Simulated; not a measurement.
Start from BeSe in the zinc blende structure (space group F-43m, No. 216).

```
CELL_PARAMETERS angstrom
      0.00000     2.56445     2.56445
      2.56445     0.00000     2.56445
      2.56445     2.56445     0.00000
ATOMIC_POSITIONS crystal
  Be 0.00000 0.00000 0.00000
  Se 0.25000 0.25000 0.25000
```

Cartesian axes are those of the cell as printed.

Calculations: DFT with PBEsol, PAW potentials and a 420 eV plane-wave cutoff, no spin-orbit coupling.

Strains are applied to the cell and any free atomic positions relax.

One change was made to it. Results:

The electron mass goes from 0.84 mₑ along k, 0.26 mₑ across (at X) to 0.80 mₑ along k, 0.27 mₑ across (at X); the smallest direct gap increases by 0.095 eV, from 4.28 eV to 4.38 eV.

Task: Which of these changes matches the shifts?
(A) uniaxial strain ε_zz = −2.50 %
(B) uniaxial strain ε_zz = −1.00 %
(C) uniaxial strain ε_zz = +3.00 %

Result: A, uniaxial strain ε_zz = −2.50 %. For comparison, the electron mass in the other runs: uniaxial strain ε_zz = −1.00 % gives 0.82 mₑ along k, 0.26 mₑ across (at X); uniaxial strain ε_zz = +3.00 % gives 0.85 mₑ along k, 0.27 mₑ across (at X).

Effective masses come from finite differences of ±0.01 Å⁻¹. Along k means along the line from Γ to the band edge. Stability against distortions was not tested.
